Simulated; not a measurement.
System: rutile IrO₂. Method: r²SCAN (PAW).

Run with plane-wave cutoff 560 eV, 12×12×18 k mesh (along the axes of the cell as run), Fermi–Dirac smearing 0.05 eV, no spin polarisation, scalar-relativistic PAW data made under PBE.

Computed at the level's own relaxed cell.

Question: Estimate the lattice constant a, equilibrium volume per atom, c axis length, bulk modulus and pressure derivative B′ of the bulk modulus that the calculation returns.

Answer: 
* **lattice constant a**: 4.488 Å
* **equilibrium volume per atom**: 10.61 Å³/atom
* **c axis length**: 3.161 Å
* **bulk modulus**: 291 GPa
* **pressure derivative B′ of the bulk modulus**: 4.7

The run finds no gap.

Measured, for comparison: lattice constant a 4.505 Å, lattice parameter c 3.159 Å (room temperature, not corrected to a static lattice; as tabulated in Hiroi (2015), arXiv:1503.02262). Computed (rounded) less measured: lattice constant a -0.4 %, lattice parameter c +0.1 %. A static lattice is as a rule a little smaller and stiffer than an uncorrected measurement, which can account for part of this.

Note: the bulk modulus comes from volumes at which shape and atoms were relaxed.

Spin–orbit coupling is not included.

It cost around 26 core-minutes (rough) of CPU time.
